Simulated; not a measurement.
The parent structure is SiSe2 (space group Ibam, No. 72; a = 6.241 Å, b = 9.999 Å, c = 5.878 Å; made of chains). Axes: x, y, z lie along a, b, c of the conventional cell.

Method: r2SCAN (PAW, spin-orbit coupling left out).

Strains are applied to the cell and any free atomic positions relax; under biaxial strain the out-of-plane vector relaxes too.

One change was made to it. Results:

The energy hardly moves; the band gap drops by 0.03 eV, from 2.31 eV to 2.28 eV; the pressure (mean of the normal stresses, compression positive) goes from zero to 0.21 GPa.

Task: What was done to the base?
(A) biaxial strain +1.10 %, plane normal [001], relaxed out of plane
(B) uniaxial strain ε_xx = +4.20 %
(C) uniaxial strain ε_zz = −2.04 %
(D) isotropic strain −0.47 %

Result: D, isotropic strain −0.47 %. For comparison, the pressure in the other runs: uniaxial strain ε_xx = +4.20 % gives -0.11 GPa; biaxial strain +1.10 %, plane normal [001], relaxed out of plane gives -0.08 GPa; uniaxial strain ε_zz = −2.04 % gives 0.65 GPa.

A biaxial case was relaxed in a doubled cell and then solved in the primitive one. Stability against distortions was not tested. No dispersion term is included, though the crystal is made of layers, chains or molecules, so its spacings can come out too wide.
